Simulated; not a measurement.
The reference is YSi in the rock salt structure (space group Fm-3m, No. 225; a = 5.743 Å; a hypothetical phase, not in the database extracts checked).

The other end (x = 1) is YPb in the rock salt structure (space group Fm-3m, No. 225; a hypothetical phase, not in the database extracts checked): 29.96 Å³/atom, gap zero; this end may not be an ambient phase.

Level of theory: PBEsol (PAW; 420 eV plane waves; without spin-orbit coupling), earlier PAW set.

Base values:

The volume per atom is 23.68 Å³.

Perturbation: Pb replaces 25.0 % of the Si, ordered in a cell of 8 atoms (starting symmetry Pmmm) and fully relaxed, upon which it leaves the rock salt structure.

Tabulated Pauling electronegativity and covalent radius: Si 1.90, 1.11 Å; Pb 2.33, 1.46 Å.

Starting cell:

```xyz
8
Lattice="0.0000 -2.9338 -2.9338 -5.8677 0.0000 0.0000 0.0000 5.8677 -5.8677" Properties=species:S:1:pos:R:3 pbc="T T T"
Si     0.0000     0.0000     0.0000
Si    -2.9338     2.9338    -5.8677
Si     0.0000     2.9338    -2.9338
Pb    -2.9338     0.0000    -2.9338
Y     -2.9338     5.8677    -5.8677
Y      0.0000     2.9338    -5.8677
Y     -2.9338     2.9338    -2.9338
Y      0.0000     0.0000    -2.9338
```

Q: Estimate the effect on the volume per atom.

A: The volume per atom grows by 0.94 Å³, from 23.68 Å³ to 24.62 Å³.

Q: What does the calculation give for the mean first-shell distances after the change?

A: The mean first-shell distances amounts to Si–Y 2.922 Å (end compound 2.872 Å), Pb–Y 3.062 Å (end compound 3.106 Å).

Q: How does this affect the mixing energy?

A: The mixing energy amounts to -0.03 eV/atom (to 0.01 eV only: unlike meshes or grids) (against an end that may be hypothetical).

Each cell is one ordered arrangement of few atoms, which overstates ordering effects compared with a random alloy. Stability against distortions was not tested. The final runs are not spin-polarised. An odd electron count without spin: YSi and YPb. YSi and YPb have a high density of states at the Fermi level and may be magnetic at this level. Under x(Pb) = 0.25, 8 atoms, Pmmm the cell changed shape so far that it is another structure, while symmetry kept both end compounds cubic. The volume change and the mixing energy therefore include this change of structure and are not those of mixing on the rock salt lattice.
